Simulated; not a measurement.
Here is the system:

```xyz
2
Lattice="0.0000 3.8482 3.8482 3.8482 0.0000 3.8482 3.8482 3.8482 0.0000" Properties=species:S:1:pos:R:3 pbc="T T T"
In     0.0000     0.0000     0.0000
I      5.7723     5.7723     5.7723
```

No spin polarisation.

Level of theory: PBEsol (PAW, spin-orbit coupling left out). k-mesh 8×8×8 (Γ-centred); smearing 0.05 eV (Fermi–Dirac).

**Question.** Predict the gap character, band gap and space group.

**Answer.** 
- Gap character: indirect, W → X
- Band gap: 1.86 eV
- Space group: F-43m (No. 216)

With I present, leaving out spin-orbit coupling can change the band edges. Whether these cells are dynamically stable was not tested. The cell was made from AgI by this change: Ag → In; the result is a hypothetical phase, not in the database extracts checked.
